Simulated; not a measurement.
## What tensor shear ε_yz = −2.94 % does to Ta

Start from Ta in the bcc (W type) structure (space group Im-3m, No. 229; a = 3.321 Å; relaxed with 0.1 eV smearing). Axes: x, y, z lie along the cube axes.

Modification: a pure shear with ε_yz = ε_zy = -0.0294; the atoms relax in the strained cell.

Level of theory: PBE (PAW; 420 eV plane waves; scalar-relativistic without spin-orbit coupling), earlier PAW set. Settings: 28×28×28 k-points, 0.1 eV Fermi–Dirac smearing.

```json
[
 {"quantity": "volume per atom", "base": "18.31 Å³", "changed": "18.29 Å³", "shift": "-0.02 Å³"},
 {"quantity": "space group", "base": "Im-3m (No. 229)", "changed": "Fmmm (No. 69)", "shift": "–"},
 {"quantity": "shortest interatomic distance", "base": "2.876 Å", "changed": "2.820 Å", "shift": "-0.056 Å"},
 {"quantity": "energy relative to the base (free energy F)", "base": "0 meV/atom", "changed": "+14 meV/atom", "shift": "+14 meV/atom"},
 {"quantity": "pressure (mean of the normal stresses, compression positive)", "base": "0.0 GPa", "changed": "0.4 GPa", "shift": "+0.4 GPa"},
 {"quantity": "band gap", "base": "zero", "changed": "zero", "shift": "–"},
 {"quantity": "stress (xx, yy, zz, yz, xz, xy; compression positive)", "base": "–", "changed": "(0.6, 0.3, 0.3, 4.1, 0.0, 0.0) GPa", "shift": "–"}
]
```

Final structure:

```yaml
crystal:
  lattice:
    - [-1.66030, 1.61149, 1.61149]
    - [1.66030, -1.70911, 1.70911]
    - [1.66030, 1.70911, -1.70911]
  atoms:
    - { symbol: Ta, position: [0.00000, 0.00000, 0.00000] }
```

No phonon test of stability was made. All final runs are without spin polarisation.
